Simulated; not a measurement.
A structure of (Mg,Cd)S alloy cell CdMg7S8 (zinc blende start) off equilibrium:

```
CELL_PARAMETERS angstrom
      0.00000     5.73093     5.73093
      5.73093     0.00000     5.73093
      5.73093     5.73093     0.00000
ATOMIC_POSITIONS crystal
  Mg 0.00000 0.00000 0.00000
  Mg 0.00033 0.00033 0.49967
  Mg 0.00033 0.49967 0.00033
  Mg 0.00033 0.49967 0.49967
  Mg 0.49967 0.00033 0.00033
  Mg 0.49967 0.00033 0.49967
  Mg 0.49967 0.49967 0.00033
  Cd 0.50000 0.50000 0.50000
  S  0.12504 0.12504 0.12504
  S  0.12504 0.12504 0.62489
  S  0.12504 0.62489 0.12504
  S  0.11605 0.62798 0.62798
  S  0.62489 0.12504 0.12504
  S  0.62798 0.11605 0.62798
  S  0.62798 0.62798 0.11605
  S  0.62798 0.62798 0.62798
```

All values below come from PBE (plane waves to 420 eV, PAW). Spin–orbit coupling is left out. Its k-point mesh 4×4×4, Fermi–Dirac width 0.01 eV.

### Question
What forces act on the atoms (eV/Å, in the order given), and what is the pressure?

### Answer
```csv
atom,Fx,Fy,Fz
Mg1,0.000,0.000,0.000
Mg2,0.000,0.000,0.040
Mg3,0.000,0.040,0.000
Mg4,-0.040,0.000,0.000
Mg5,0.040,0.000,0.000
Mg6,0.000,-0.040,0.000
Mg7,0.000,0.000,-0.040
Cd8,0.000,0.000,0.000
S9,-0.002,-0.002,-0.002
S10,0.002,0.002,-0.002
S11,0.002,-0.002,0.002
S12,0.052,-0.052,-0.052
S13,-0.002,0.002,0.002
S14,-0.052,0.052,-0.052
S15,-0.052,-0.052,0.052
S16,0.052,0.052,0.052
```

Pressure: -0.15 GPa.
